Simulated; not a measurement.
A computed series for CsPbCl3: pressure series

The reference is CsPbCl3 in the cubic perovskite structure (space group Pm-3m, No. 221; a = 5.674 Å).

Cell and atoms are relaxed at each pressure.

Calculations: r2SCAN (plane waves to 500 eV, PAW, scalar-relativistic without spin-orbit coupling).

```json
[
 {"pressure (GPa)": "-2", "volume per atom (Å³/atom)": "40.457"},
 {"pressure (GPa)": "-1", "volume per atom (Å³/atom)": "38.190"},
 {"pressure (GPa)": "0", "volume per atom (Å³/atom)": "36.524"},
 {"pressure (GPa)": "3", "volume per atom (Å³/atom)": "33.173"},
 {"pressure (GPa)": "7", "volume per atom (Å³/atom)": "30.399"},
 {"pressure (GPa)": "15", "volume per atom (Å³/atom)": "27.040"},
 {"pressure (GPa)": "30", "volume per atom (Å³/atom)": "?"},
 {"pressure (GPa)": "75", "volume per atom (Å³/atom)": "18.591"},
 {"pressure (GPa)": "100", "volume per atom (Å³/atom)": "17.150"}
]
```

**Question.** Fit the third-order Birch–Murnaghan form P(V) = (3B₀/2)[(V₀/V)^(7/3) − (V₀/V)^(5/3)]·[1 + (3/4)(B₀′ − 4)((V₀/V)^(2/3) − 1)] (squares taken in P) to the rows shown and predict the withheld row.

**Answer.** Least squares on the printed values gives V₀ = 36.565 Å³/atom, B₀ = 26.1 GPa, B₀′ = 4.2; this predicts 23.412 Å³/atom, and the run gives 23.494 Å³/atom, 0.082 higher.

A case with no gap was solved on a k-mesh chosen for an insulator, which is coarse for it. Load acts through the strain it causes; cell and atoms are relaxed under it. Whether these cells are dynamically stable was not tested. Competing high-pressure phases were not computed. The final runs are not spin-polarised. Many cubic perovskites are stable only at high temperature; tilts and polar distortions were not tested. This is not the structure that CsPbCl3 has at room temperature and ambient pressure.

The program is a quantum-chemistry and plane-wave code.
